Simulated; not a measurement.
Start of a relaxation of a bare Pt wire along [110], 9 atoms a period:

```xyz
9
Lattice="17.0000 0.0000 0.0000 0.0000 19.0000 0.0000 0.0000 0.0000 2.8072" Properties=species:S:1:pos:R:3 pbc="T T T"
Pt     5.6928     9.5000     0.0000
Pt     7.0964     7.5150     1.4036
Pt     7.0964    11.4850     1.4036
Pt     8.5000     5.5300     0.0000
Pt     8.5000     9.5000     0.0000
Pt     8.5000    13.4700     0.0000
Pt     9.9036     7.5150     1.4036
Pt     9.9036    11.4850     1.4036
Pt    11.3072     9.5000     2.8072
```

All values below come from PBE (plane waves to 420 eV, PAW). Mesh 1×1×22. No spin polarisation, so a magnetic state wasn't tested. Isolated but for its images some 11 Å away. An idealised model, cut from the bulk lattice. Values not marked SOC lack spin–orbit coupling. Fermi–Dirac width 0.05 eV. Atoms and the period are free.

Q: What does it relax into, and how much energy is released?

A: The free energy falls by 1.302 eV a period.

```xyz
9
Lattice="17.0000 0.0000 0.0000 0.0000 19.0000 0.0000 0.0000 0.0000 2.6535" Properties=species:S:1:pos:R:3 pbc="T T T"
Pt     5.3649     9.5000     0.0000
Pt     6.7832     7.6801     1.3268
Pt     6.7832    11.3199     1.3268
Pt     8.5000     6.1346     0.0000
Pt     8.5000     9.5000     0.0000
Pt     8.5000    12.8654     0.0000
Pt    10.2168     7.6801     1.3268
Pt    10.2168    11.3199     1.3268
Pt    11.6351     9.5000     2.6535
```
